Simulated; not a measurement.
Start from MoSe$_{2}$ in the 2H-MoS2 type structure (space group P6_3/mmc, No. 194; a = 3.228 Å, c = 12.346 Å; layered, stacked along the Cartesian z axis). Axes: x lies along a and z along c of the hexagonal cell.

Now apply this change: biaxial strain +2.14 %, plane normal [001], relaxed out of plane (Cartesian); in-plane vectors clamped, the third vector and the atoms free.

Levels (PAW, earlier PAW set): PBEsol-D3(BJ) (420 eV, no spin-orbit coupling); r2SCAN (500 eV, no SOC); HSE06 (420 eV, without spin-orbit coupling); PBEsol+SOC (420 eV, spin-orbit coupling included).

One geometry, relaxed with PBEsol-D3(BJ), under each level:

The valence-band top lists the three highest levels at Γ (Kramers pairs under SOC), from the VBM.

```tsv
level	band gap	lowest conduction level above the VBM at special points	valence-band top at Γ	hole mass
PBEsol-D3(BJ)	0.51 eV	K 0.80 eV; H 0.81 eV; M 1.21 eV; L 1.25 eV	0.00, -0.42, -1.32 eV	–
r2SCAN	0.65 eV	K 0.87 eV; H 0.88 eV; M 1.30 eV; L 1.34 eV	–	–
HSE06	…	…	–	–
PBEsol+SOC	0.50 eV	K 0.78 eV; H 0.78 eV; M 1.20 eV; L 1.23 eV	0.00, -0.44, -1.31 eV	3.0 mₑ out of plane, 0.49 mₑ in plane (at Γ)
```

### Question
Give the withheld HSE06 results.

### Answer

- HSE06, band gap: 0.99 eV
- HSE06, lowest conduction level above the VBM at special points: K 1.21 eV; H 1.22 eV; M 1.75 eV; Γ 2.77 eV

Single points use the geometry relaxed with PBEsol-D3(BJ). The hybrid gap comes from the SCF mesh plus the semilocal run's edge points and a few special points and is an upper bound. The spin-orbit shifts are approximate. Masses are band curvatures over ±0.01 Å⁻¹ around the edge. Whether these cells are dynamically stable was not tested.
